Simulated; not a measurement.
System: Mo vacancy in MoP (P-6m2) (neutral cell). Method: PBE, PAW (plane waves to 420 eV).

54-site cell at the relaxed PBE lattice, a 2×2×2 k-point mesh shifted by half a step along c, smearing 0.10 eV, spin-restricted, no finite-size correction. Static, classical nuclei. Forms of the defect that were not tried may lie lower.

Barriers: single points on a 3×3×3 k-point mesh shifted by half a step along c at the bands' geometries (they differ from the bands' own by up to 0.15 eV, and are uncertain by about as much).

Relaxed starting cell (atoms counted from 1):

```
Mo26P27
1.0
    9.72696     0.00000     0.00000
   -4.86348     8.42380     0.00000
    0.00000     0.00000     9.58278
Mo P
26 27
Direct
  0.00005   0.00024   0.33276
  0.00005   0.00025   0.66903
  0.00132   0.33521   0.00088
  0.00066   0.33377   0.33366
  0.00066   0.33378   0.66811
  0.00132   0.66656   0.00089
  0.00066   0.66732   0.33366
  0.00066   0.66732   0.66812
  0.33378   0.99898   0.00089
  0.33297   0.99964   0.33367
  0.33297   0.99964   0.66811
  0.33377   0.33523   0.00089
  0.33298   0.33377   0.33367
  0.33297   0.33376   0.66812
  0.33340   0.66692   0.00089
  0.33339   0.66692   0.33533
  0.33339   0.66692   0.66646
  0.66507   0.99897   0.00089
  0.66653   0.99964   0.33367
  0.66653   0.99965   0.66812
  0.66672   0.33358   0.00089
  0.66673   0.33357   0.33373
  0.66673   0.33358   0.66805
  0.66507   0.66652   0.00089
  0.66654   0.66732   0.33367
  0.66653   0.66732   0.66812
  0.10806   0.21625   0.16709
  0.11254   0.22522   0.50089
  0.10805   0.21624   0.83470
  0.11322   0.55683   0.16876
  0.10945   0.55495   0.50089
  0.11323   0.55683   0.83302
  0.10805   0.89227   0.16708
  0.11254   0.88775   0.50089
  0.10807   0.89226   0.83470
  0.44284   0.22163   0.16601
  0.44475   0.22259   0.50089
  0.44284   0.22164   0.83577
  0.44347   0.55683   0.16878
  0.44536   0.55494   0.50089
  0.44347   0.55682   0.83300
  0.44347   0.88708   0.16877
  0.44536   0.89086   0.50089
  0.44348   0.88709   0.83300
  0.77867   0.22164   0.16600
  0.77772   0.22259   0.50089
  0.77866   0.22163   0.83577
  0.77866   0.55746   0.16601
  0.77772   0.55556   0.50089
  0.77867   0.55746   0.83577
  0.78407   0.89225   0.16709
  0.77508   0.88775   0.50090
  0.78406   0.89225   0.83468
```

End state 1 differs by these moves (Å; atoms that move under 0.08 Å are left out):

```tsv
atom	element	Δx	Δy	Δz
3	Mo	1.63	-2.82	0.00
27	P	-0.05	0.08	0.00
29	P	-0.05	0.08	0.00
```

### Question
Predict the forward and backward barriers to end state 1 from PBE, PAW.

### Answer
forward 3.67 eV, backward 3.67 eV; at the saddle point atom 3 has neighbours Mo at 2.67; 2 P at 2.30, P at 2.53, P at 2.55, P at 2.86, P at 2.88 Å. The saddle point's order was not checked, and it lies on a symmetry element of the cell, where a band can be held.

End state 2 differs by these moves (Å; atoms that move under 0.08 Å are left out):

| atom | element | Δx | Δy | Δz |
|---|---|---|---|---|
| 1 | Mo | 0.00 | 0.00 | -3.17 |

### Question
Predict the forward and backward barriers to end state 2 from PBE, PAW.

### Answer
forward 6.04 eV, backward 6.04 eV; at the saddle point atom 1 has neighbours 2 Mo at 2.82; P at 2.26, P at 2.38, P at 2.50, P at 2.85 Å. The saddle point's order was not checked, and it lies on a symmetry element of the cell, where a band can be held.
